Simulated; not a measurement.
Electronic density of states of amorphous La12Al12O36, density 5.08 g/cm³, on a 2×2×2 Γ-centred mesh with a Gaussian width of 0.1 eV; energies count from the Fermi level, whose place inside the gap is arbitrary. Cell and mesh are small, so fine structure isn't converged. Method: PBE, scalar-relativistic without spin-orbit coupling (plane waves to 420 eV, PAW). Sampling: a 2×2×2 Γ-centred mesh; Fermi-Dirac width 0.02 eV; no spin polarisation. At PBE the levels at the filled edge of the gap are localised (band-tail or defect states).

A CHGNet melt-quench gave the starting glass, which DFT then relaxed. O atoms were pushed apart under 1.9 Å during the dynamics, to hinder bonds among them. The hot cell started wider than the set density and was brought back towards it in steps. It is the lowest in DFT energy of 2 quenches. It is a model cell: composition and starting density were chosen by hand, and all elements were melted together. No dispersion term was used. A short ab initio anneal came between quench and relaxation. Its density started from a set value of 5.46 and ended at 5.08 g/cm³. The quench (nominally 410 K/ps over its main leg) was far faster than any real one, so the model tends to hold more defects than a real film. Values belong to this one cell and scatter from quench to quench. The volume was free in the relaxation, at fixed shape. Stress components on the final sampling reach 1.7 GPa.

(E - EF (eV), states/(eV atom)): (-12.00, 0.00); (-11.90, 0.00); (-11.80, 0.00); (-11.70, 0.00); (-11.60, 0.00); (-11.50, 0.00); (-11.40, 0.00); (-11.30, 0.00); (-11.20, 0.00); (-11.10, 0.00); (-11.00, 0.00); (-10.90, 0.00); (-10.80, 0.00); (-10.70, 0.00); (-10.60, 0.00); (-10.50, 0.00); (-10.40, 0.00); (-10.30, 0.00); (-10.20, 0.00); (-10.10, 0.00); (-10.00, 0.00); (-9.90, 0.00); (-9.80, 0.00); (-9.70, 0.00); (-9.60, 0.00); (-9.50, 0.00); (-9.40, 0.00); (-9.30, 0.00); (-9.20, 0.00); (-9.10, 0.00); (-9.00, 0.00); (-8.90, 0.00); (-8.80, 0.00); (-8.70, 0.00); (-8.60, 0.00); (-8.50, 0.00); (-8.40, 0.00); (-8.30, 0.00); (-8.20, 0.00); (-8.10, 0.00); (-8.00, 0.00); (-7.90, 0.00); (-7.80, 0.00); (-7.70, 0.00); (-7.60, 0.01); (-7.50, 0.11); (-7.40, 0.22); (-7.30, 0.24); (-7.20, 0.22); (-7.10, 0.19); (-7.00, 0.22); (-6.90, 0.26); (-6.80, 0.20); (-6.70, 0.17); (-6.60, 0.20); (-6.50, 0.26); (-6.40, 0.26); (-6.30, 0.25); (-6.20, 0.31); (-6.10, 0.37); (-6.00, 0.34); (-5.90, 0.25); (-5.80, 0.26); (-5.70, 0.41); (-5.60, 0.48); (-5.50, 0.46); (-5.40, 0.50); (-5.30, 0.58); (-5.20, 0.54); (-5.10, 0.55); (-5.00, 0.62); (-4.90, 0.72); (-4.80, 0.73); (-4.70, 0.67); (-4.60, 0.72); (-4.50, 0.79); (-4.40, 0.81); (-4.30, 0.80); (-4.20, 0.88); (-4.10, 0.96); (-4.00, 0.98); (-3.90, 1.03); (-3.80, 1.02); (-3.70, 1.06); (-3.60, 0.99); (-3.50, 0.98); (-3.40, 1.01); (-3.30, 1.03); (-3.20, 1.09); (-3.10, 1.09); (-3.00, 1.14); (-2.90, 1.17); (-2.80, 1.12); (-2.70, 1.07); (-2.60, 1.03); (-2.50, 1.01); (-2.40, 0.96); (-2.30, 0.77); (-2.20, 0.69); (-2.10, 0.50); (-2.00, 0.35); (-1.90, 0.26); (-1.80, 0.08); (-1.70, 0.01); (-1.60, 0.00); (-1.50, 0.00); (-1.40, 0.00); (-1.30, 0.00); (-1.20, 0.00); (-1.10, 0.00); (-1.00, 0.00); (-0.90, 0.00); (-0.80, 0.00); (-0.70, 0.00); (-0.60, 0.00); (-0.50, 0.00); (-0.40, 0.00); (-0.30, 0.00); (-0.20, 0.00); (-0.10, 0.00); (0.00, 0.00); (0.10, 0.00); (0.20, 0.00); (0.30, 0.00); (0.40, 0.00); (0.50, 0.00); (0.60, 0.00); (0.70, 0.00); (0.80, 0.00); (0.90, 0.00); (1.00, 0.00); (1.10, 0.00); (1.20, 0.00); (1.30, 0.00); (1.40, 0.00); (1.50, 0.00); (1.60, 0.00); (1.70, 0.00); (1.80, 0.02); (1.90, 0.08); (2.00, 0.19); (2.10, 0.28); (2.20, 0.59); (2.30, 1.01); (2.40, 1.61)

The level gap on this mesh is 3.72 eV; the broadening fills part of it in the curve.
